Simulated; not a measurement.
Consider EuO in the rock salt structure (space group Fm-3m, No. 225; ferromagnetic).

```
CELL_PARAMETERS angstrom
      0.00000     2.52344     2.52344
      2.52344     0.00000     2.52344
      2.52344     2.52344     0.00000
ATOMIC_POSITIONS crystal
  O  0.00000 0.00000 0.00000
  Eu 0.50000 0.50000 0.50000
```

Cartesian axes are those of the cell as printed.

Level of theory: r2SCAN (PAW; 500 eV plane waves; no spin-orbit coupling).

For the base:

The magnetic state is ferromagnetic and the shortest interatomic distance is 2.523 Å.

One thing is altered: a free-standing slab of 7 layers (14 atoms, 2 a layer) is cut normal to the z axis, with 15 Å of vacuum and the in-plane cell held at bulk.

What does the calculation give for the magnetic state, change of the spacing d12 from its bulk value of 2.523 Å, change of the spacing d23 from its bulk value of 2.523 Å, excess energy per area of both faces and shortest interatomic distance after the change?

The magnetic state stays ferromagnetic; the change of the spacing d12 from its bulk value of 2.523 Å is -3.4 %; the change of the spacing d23 from its bulk value of 2.523 Å comes out as +1.3 %; the excess energy per area of both faces (slab less bulk energy over the cell's area: twice a surface energy) is 1.3 J/m² (uncertain by up to 0.2 J/m²); the shortest interatomic distance drops by 0.1247 Å, from 2.523 Å to 2.399 Å.

Other magnetic orders, which the real material may have, were not ruled out. The state of the 4f shell was not checked for lower solutions. Slab and bulk use different k-meshes, which limits the precision of the excess energy. No phonon test of stability was made. No Hubbard U is applied, and correlation can decide whether such a compound is a metal.
